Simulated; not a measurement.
**Stackings of MoSe2 on TaS2**

Shifts are of the upper layer in fractions of its own cell; each row is held in its registry by symmetry or ends near it. The vacuum step is the top level less the bottom one. Sheets (TaS2 trigonal-prismatic (1H); MoSe2 trigonal-prismatic (1H); layers strained to one cell).

Levels used, each named beside its values: PBE+D3(BJ) (plane waves to 420 eV, PAW); PBE (plane waves to 420 eV, PAW); r2SCAN (plane waves to 500 eV, PAW). Geometries and values that name no level are of the first. Scalar-relativistic, without spin–orbit coupling; the runs are not spin-polarised. A dipole correction is on.

| registry and contact | space group | spacing (Å) | energy over the lowest (meV/Å²) | vacuum step (eV) |
|---|---|---|---|---|
| antiparallel, no shift; facing atoms over hollows or bridges | P3m1 | 2.95 | 1.7 | -0.63 |
| antiparallel, shifted by (1/3,2/3); facing Se atop S | P3m1 | 3.44 | 11.3 | -0.69 |
| antiparallel, shifted by (2/3,1/3); facing atoms over hollows or bridges | P3m1 | 2.86 | 1.0 | -0.71 |
| parallel, no shift; facing Se atop S | P3m1 | 3.46 | 11.7 | -0.70 |
| parallel, shifted by (1/3,2/3); facing atoms over hollows or bridges | P3m1 | 2.87 | 0.0 | -0.67 |
| parallel, shifted by (2/3,1/3); facing atoms over hollows or bridges | P3m1 | … | 1.5 | -0.63 |

Question: Fill in the missing entries.

Answer: 
- parallel, shifted by (2/3,1/3); facing atoms over hollows or bridges, spacing (Å): 2.91
